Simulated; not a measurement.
Start from ZnTe in the zinc blende structure (space group F-43m, No. 216; a = 6.179 Å).

(Cell as relaxed with PBE.)

Levels (PAW, earlier PAW set): PBE (420 eV, no spin-orbit coupling); PBEsol (420 eV, no spin-orbit coupling).

Each level relaxes its own structure.

| quantity | PBE | PBEsol |
|---|---|---|
| volume per atom | 29.49 Å³ | 27.90 Å³ |
| lattice parameter a | 6.179 Å | 6.066 Å |
| band gap | 1.07 eV | 1.23 eV |
| gap character | direct at Γ | direct at Γ |
| electron mass (principal values) | 0.077 mₑ | 0.083 mₑ |
| hole mass (degenerate bands, along [100]) | 0.077, 0.48, 0.48 mₑ | 0.083, 0.43, 0.43 mₑ |

PBE's volume per atom lies 1.59 Å³ above PBEsol's (5.7 %); PBE's lattice parameter a lies 0.113 Å above PBEsol's (1.9 %); PBE's band gap lies 0.16 eV below PBEsol's; the two agree on the gap character. Neither level is exact; PBEsol is the comparison here, not a measurement.

Spin-orbit coupling, missing from the scalar runs, can matter with Te. Masses are band curvatures over ±0.01 Å⁻¹ around the edge. One number stands for values within 4 % of each other. Stability against distortions was not tested.
